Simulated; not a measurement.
This concerns the energy of configuration A over configuration B. The value is E(A) − E(B).

Cell A: a slab of composition C16H4OSi16 built on SiC (3C, zinc blende, F-43m) (111), but with its four bilayers stacked as in 4H-SiC (the cubic order reverses at mid-slab), with 19 atoms on the cubic crystal's sites, 37 atoms, hexagonal cell of 6.19 Å (33.2 Å²), symmetry P3m1 within 0.02 Å, 10.4 Å thick under 15 Å of vacuum, in-plane vectors held at the crystal's; planes from bottom to top: H4 | C4 | Si4 | C4 | Si4 | C4 | Si4 | C3 | Si4C | O, its two faces unlike (dipole correction applied); foreign atoms: four times H bound to 1 C at 1.11 Å; O bound to 3 Si at 1.93 Å; spin state with PBE: run without spin, k-point mesh 4×4×1.
```yaml
crystal:
  lattice:
    - [6.19386, 0.00000, 0.00000]
    - [3.09693, 5.36404, 0.00000]
    - [0.00000, 0.00000, 25.73725]
  atoms:
    - { symbol: C, position: [0.00000, 0.00000, 0.35345] }
    - { symbol: Si, position: [0.16645, 0.16645, 0.37681] }
    - { symbol: C, position: [0.00033, 0.49984, 0.35363] }
    - { symbol: Si, position: [0.16645, 0.66710, 0.37681] }
    - { symbol: C, position: [0.49984, 0.00033, 0.35363] }
    - { symbol: Si, position: [0.66710, 0.16645, 0.37681] }
    - { symbol: C, position: [0.49984, 0.49984, 0.35363] }
    - { symbol: Si, position: [0.66667, 0.66667, 0.37643] }
    - { symbol: C, position: [0.16634, 0.16634, 0.45046] }
    - { symbol: Si, position: [0.33333, 0.33333, 0.47506] }
    - { symbol: C, position: [0.16634, 0.66731, 0.45046] }
    - { symbol: Si, position: [0.33512, 0.83244, 0.47510] }
    - { symbol: C, position: [0.66731, 0.16634, 0.45046] }
    - { symbol: Si, position: [0.83244, 0.33512, 0.47510] }
    - { symbol: C, position: [0.66667, 0.66667, 0.44991] }
    - { symbol: Si, position: [0.83244, 0.83244, 0.47510] }
    - { symbol: C, position: [0.33333, 0.33333, 0.54800] }
    - { symbol: Si, position: [0.16651, 0.16651, 0.57300] }
    - { symbol: C, position: [0.33576, 0.83212, 0.54936] }
    - { symbol: Si, position: [0.16651, 0.66699, 0.57300] }
    - { symbol: C, position: [0.83212, 0.33576, 0.54936] }
    - { symbol: Si, position: [0.66699, 0.16651, 0.57300] }
    - { symbol: C, position: [0.83212, 0.83212, 0.54936] }
    - { symbol: Si, position: [0.66667, 0.66667, 0.57476] }
    - { symbol: C, position: [0.16304, 0.16304, 0.64472] }
    - { symbol: Si, position: [0.00000, 0.00000, 0.68027] }
    - { symbol: C, position: [0.16304, 0.67393, 0.64472] }
    - { symbol: Si, position: [0.03805, 0.48098, 0.67251] }
    - { symbol: C, position: [0.67393, 0.16304, 0.64472] }
    - { symbol: Si, position: [0.48098, 0.03805, 0.67251] }
    - { symbol: C, position: [0.66667, 0.66667, 0.66847] }
    - { symbol: Si, position: [0.48098, 0.48098, 0.67251] }
    - { symbol: H, position: [0.00000, 0.00000, 0.31048] }
    - { symbol: H, position: [0.00184, 0.49908, 0.31065] }
    - { symbol: H, position: [0.49908, 0.00184, 0.31065] }
    - { symbol: H, position: [0.49908, 0.49908, 0.31065] }
    - { symbol: O, position: [0.33333, 0.33333, 0.71553] }
```

Cell B: a slab of composition C16H4OSi16 built on SiC (3C, zinc blende, F-43m) (111), but with the same 4H-like stacking as cell A, with 20 atoms on the cubic crystal's sites, 37 atoms, hexagonal cell of 6.19 Å (33.2 Å²), symmetry P3m1 within 0.02 Å, 11.0 Å thick under 16 Å of vacuum, in-plane vectors held at the crystal's; planes from bottom to top: H4 | C4 | Si4 | C4 | Si4 | C4 | Si4 | Si4C4 | O, its two faces unlike (dipole correction applied); foreign atoms: four times H bound to 1 C at 1.11 Å; O bound to 1 Si at 1.56 Å; spin state with PBE: net moment 2.0 μB a cell, k-point mesh 4×4×1.
```yaml
crystal:
  lattice:
    - [6.19386, 0.00000, 0.00000]
    - [3.09693, 5.36404, 0.00000]
    - [0.00000, 0.00000, 27.11792]
  atoms:
    - { symbol: C, position: [0.00000, 0.00000, 0.33707] }
    - { symbol: Si, position: [0.16662, 0.16662, 0.35908] }
    - { symbol: C, position: [0.00008, 0.49996, 0.33712] }
    - { symbol: Si, position: [0.16662, 0.66677, 0.35908] }
    - { symbol: C, position: [0.49996, 0.00008, 0.33712] }
    - { symbol: Si, position: [0.66677, 0.16662, 0.35908] }
    - { symbol: C, position: [0.49996, 0.49996, 0.33712] }
    - { symbol: Si, position: [0.66667, 0.66667, 0.35899] }
    - { symbol: C, position: [0.16654, 0.16654, 0.42897] }
    - { symbol: Si, position: [0.33333, 0.33333, 0.45234] }
    - { symbol: C, position: [0.16654, 0.66692, 0.42897] }
    - { symbol: Si, position: [0.33381, 0.83309, 0.45248] }
    - { symbol: C, position: [0.66692, 0.16654, 0.42897] }
    - { symbol: Si, position: [0.83309, 0.33381, 0.45248] }
    - { symbol: C, position: [0.66667, 0.66667, 0.42885] }
    - { symbol: Si, position: [0.83309, 0.83309, 0.45248] }
    - { symbol: C, position: [0.33333, 0.33333, 0.52222] }
    - { symbol: Si, position: [0.16691, 0.16691, 0.54559] }
    - { symbol: C, position: [0.33406, 0.83297, 0.52272] }
    - { symbol: Si, position: [0.16691, 0.66617, 0.54559] }
    - { symbol: C, position: [0.83297, 0.33406, 0.52272] }
    - { symbol: Si, position: [0.66617, 0.16691, 0.54559] }
    - { symbol: C, position: [0.83297, 0.83297, 0.52272] }
    - { symbol: Si, position: [0.66667, 0.66667, 0.54626] }
    - { symbol: C, position: [0.16493, 0.16493, 0.61547] }
    - { symbol: Si, position: [0.00000, 0.00000, 0.64414] }
    - { symbol: C, position: [0.16493, 0.67014, 0.61547] }
    - { symbol: Si, position: [0.00516, 0.49742, 0.63552] }
    - { symbol: C, position: [0.67014, 0.16493, 0.61547] }
    - { symbol: Si, position: [0.49742, 0.00516, 0.63552] }
    - { symbol: C, position: [0.66667, 0.66667, 0.61894] }
    - { symbol: Si, position: [0.49742, 0.49742, 0.63552] }
    - { symbol: H, position: [0.00000, 0.00000, 0.29629] }
    - { symbol: H, position: [0.00049, 0.49976, 0.29633] }
    - { symbol: H, position: [0.49976, 0.00049, 0.29633] }
    - { symbol: H, position: [0.49976, 0.49976, 0.29633] }
    - { symbol: O, position: [0.00000, 0.00000, 0.70173] }
```

Plane-wave PAW calculations with the program, its default PAW set, cutoff 420 eV, 500 eV for r2SCAN. The structures are at rest with PBE, within the held lattices; other levels are single points on them. HSE06 runs on coarser k-point meshes, mended by the PBE difference between the two meshes. Neutral cells; Fermi-Dirac smearing of at most 0.05 eV in the solids, energies taken to zero width. The lattices are those relaxed with PBE or held as stated, so at other levels the solids can be strained, which adds to the spread. Larger cells are relaxed from a start prepared with the learned potential CHGNet, on a coarser mesh till forces fall under 0.03 eV/Å, which some starts already meet. A dispersion term (D3(BJ), or D4 for r2SCAN) was computed beside these levels and is taken off wherever the name lacks it. No zero-point or thermal terms. No structure search was made; lower ones may exist. Spin states are those reached from the starting moments, not proven ground states. Values are for these cell sizes. Both cells are relaxed in P3m1 symmetry, with O on a threefold axis; less symmetric positions may lie lower for either.

**Question.** Estimate the value that PBE returns for this input.

**Answer.** -0.40 eV for A less B, so A lies lower.

**Question.** What do the other levels give, and how wide is the spread?

**Answer.** 
| Method | value (eV) | less PBE |
|---|---|---|
| r2SCAN | -0.20 | 0.20 |
| HSE06 | -0.45 | -0.05 |

The levels shown span 0.25 eV, from HSE06 (-0.45) to r2SCAN (-0.20).
